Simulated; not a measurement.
zinc blende GaP, (001) cell, strained to GaAs -2.0% (held in plane at the lattice of GaAs strained by -2 %): strain +2.30 and +2.30 % in plane, -1.96 % along the normal after relaxing.

```
CELL_PARAMETERS angstrom
      3.98289     0.00000     0.00000
      0.00000     3.98289     0.00000
      0.00000     0.00000     5.39826
ATOMIC_POSITIONS crystal
  Ga 0.00000 0.00000 0.00000
  P  0.50000 0.00000 0.25000
  Ga 0.50000 0.50000 0.50000
  P  0.00000 0.50000 0.75000
```

Values marked by level come from PBE (plane waves to 420 eV, PAW); r2SCAN (plane waves to 500 eV, PAW); PBE with spin-orbit coupling (plane waves to 420 eV, PAW); HSE06 (plane waves to 420 eV, PAW); HSE06 with spin-orbit coupling (plane waves to 420 eV, PAW). Geometries and values that name no level are of the first. Values not marked SOC have no spin–orbit coupling; PBE gaps are too small against experiment. Its k-point mesh 8×8×6, Fermi–Dirac width 0.01 eV. HSE06 ran on meshes of its own (5×5×4, 4×4×3); its edges and gaps are taken over the mesh and over extra points off it, mostly where PBE has its edges.

All levels ran on one geometry.

```tsv
level	mesh	gap (eV)	valence edge over the mean potential (eV)	conduction edge (eV)
PBE	8×8×6	1.22	3.28	4.49
r2SCAN	8×8×6	1.52	3.10	4.62
HSE06	5×5×4	___	___	___
PBE+SOC	8×8×6	1.21	3.28	4.49
HSE06+SOC	4×4×3	___	___	___
```

### Question
Some entries are withheld; supply them.

### Answer

- HSE06, gap (eV): 2.00
- HSE06, valence edge over the mean potential (eV): 2.86
- HSE06, conduction edge (eV): 4.86
- HSE06+SOC, gap (eV): 2.06
- HSE06+SOC, valence edge over the mean potential (eV): 2.88
- HSE06+SOC, conduction edge (eV): 4.94
